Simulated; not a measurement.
```yaml
crystal:
  lattice:
    - [4.05266, 0.00000, 0.00000]
    - [-2.02633, 3.50971, 0.00000]
    - [0.00000, 0.00000, 26.65888]
  atoms:
    - { symbol: Ga, position: [0.00000, 0.00000, 0.99999] }
    - { symbol: As, position: [0.00000, 0.00000, 0.09380] }
    - { symbol: Ga, position: [0.66667, 0.33333, 0.12509] }
    - { symbol: As, position: [0.66667, 0.33333, 0.21825] }
    - { symbol: Ga, position: [0.33333, 0.66667, 0.24967] }
    - { symbol: As, position: [0.33333, 0.66667, 0.34342] }
    - { symbol: Ga, position: [0.66667, 0.33333, 0.37490] }
    - { symbol: As, position: [0.66667, 0.33333, 0.46857] }
    - { symbol: Ga, position: [0.33333, 0.66667, 0.50004] }
    - { symbol: As, position: [0.33333, 0.66667, 0.59373] }
    - { symbol: Ga, position: [0.66667, 0.33333, 0.62521] }
    - { symbol: As, position: [0.66667, 0.33333, 0.71889] }
    - { symbol: Ga, position: [0.33333, 0.66667, 0.75037] }
    - { symbol: As, position: [0.33333, 0.66667, 0.84411] }
    - { symbol: Ga, position: [0.66667, 0.33333, 0.87540] }
    - { symbol: As, position: [0.66667, 0.33333, 0.96857] }
```

Level of theory: PBE (plane waves to 420 eV, PAW). No spin–orbit coupling; PBE gaps are too small against experiment. Its k-point mesh 12×12×2, Fermi–Dirac width 0.01 eV.

Which polytype is this, and how does it compare with the cubic form?

GaAs 8H (hchhhhhc), stacking ACBCBCBC, hexagonality 75 %, space group P3m1 (a stacking that need not occur in nature); +8.8 meV/atom against 3C, layer spacing over a = 0.8223 (ideal 0.8165).
